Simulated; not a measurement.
Consider SnO2 in the rutile structure (space group P4_2/mnm, No. 136; a = 4.828 Å, c = 3.238 Å). Axes: x, y, z lie along a, b, c of the conventional cell.

Computed with PBE (PAW, scalar-relativistic without spin-orbit coupling).

Before the change:

The band gap is 0.68 eV and the electron mass is 0.16 mₑ along c, 0.17 mₑ across (at Γ). The pressure is 0.00 GPa.

The change: uniaxial strain ε_xx = −1.20 %, all other strain components held at zero; the atoms relax in the strained cell.

Predict the new energy relative to the base, band gap, electron mass and pressure.

The energy grows by 1.2 meV/atom; the band gap goes up by 0.11 eV (0.68 eV → 0.79 eV); the electron mass goes from 0.16 mₑ along c, 0.17 mₑ across (at Γ) to 0.16 mₑ along z, 0.18 mₑ across (at Γ); the pressure (mean of the normal stresses, compression positive) goes from zero to 1.97 GPa.

Masses are band curvatures over ±0.01 Å⁻¹ around the edge. Whether these cells are dynamically stable was not tested.
